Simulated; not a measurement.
Base system: SnTe in the rock salt structure (space group Fm-3m, No. 225; a = 6.409 Å). Axes: x, y, z lie along the cube axes.

Computed with Kohn–Sham DFT with the PBE functional, run with PAW and 420 eV plane waves, without spin-orbit coupling.

Before the change:

The shortest interatomic distance is 3.205 Å.

Now apply this change: a free-standing slab of 3 layers (6 atoms, 2 a layer) is cut normal to the z axis, with 15 Å of vacuum and the in-plane cell held at bulk.

How does this affect the shortest interatomic distance?

The shortest interatomic distance falls by 0.1522 Å to 3.052 Å.

Estimate the effect on the gap character.

The gap character comes out as direct at X.

With Te present, leaving out spin-orbit coupling can change the band edges. Whether these cells are dynamically stable was not tested. k-point labels follow each cell's own Brillouin zone.
